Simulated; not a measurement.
```
CELL_PARAMETERS angstrom
      4.40354     0.00000     0.00000
      0.00000     4.40354     0.00000
      0.00000     0.00000    37.52231
ATOMIC_POSITIONS crystal
  Al 0.00000 0.00000 0.04394
  Sb 0.50000 0.00000 0.08548
  Al 0.50000 0.50000 0.12692
  Sb 0.00000 0.50000 0.16837
  Al 0.00000 0.00000 0.20981
  Sb 0.50000 0.00000 0.25126
  Al 0.50000 0.50000 0.29270
  Sb 0.00000 0.50000 0.33415
  Al 0.00000 0.00000 0.37560
  Sb 0.50000 0.00000 0.41703
  Al 0.50000 0.50000 0.45858
  Sb 0.00000 0.50000 0.49947
  In 0.00000 0.00000 0.54664
  As 0.50000 0.00000 0.58754
  In 0.50000 0.50000 0.62857
  As 0.00000 0.50000 0.66945
  In 0.00000 0.00000 0.71036
  As 0.50000 0.00000 0.75126
  In 0.50000 0.50000 0.79215
  As 0.00000 0.50000 0.83307
  In 0.00000 0.00000 0.87394
  As 0.50000 0.00000 0.91497
  In 0.50000 0.50000 0.95587
  Sb 0.00000 0.50000 0.00305
```

The numbers are results of PBE (plane waves to 420 eV, PAW), not measurements. No spin–orbit coupling; with elements this heavy it can move edges by tenths of an eV. Its k-point mesh 7×7×1, Fermi–Dirac width 0.01 eV.

Problem. This cell holds two materials in layers. Name them, and give its gap.

Solution. A (001) superlattice of 6 double layers of AlSb and 6 of InAs (both in the zinc blende type), in-plane lattice that of AlSb; the last plane of InAs is replaced by that of AlSb, so both interfaces are alike; the cell holds Al6Sb7In6As5.
The strain of bulk InAs held on this lattice, in plane and along the normal is +0.66 %, then -0.79 %. The PBE gap of the superlattice over the mesh and listed points off it is 0.09 eV.
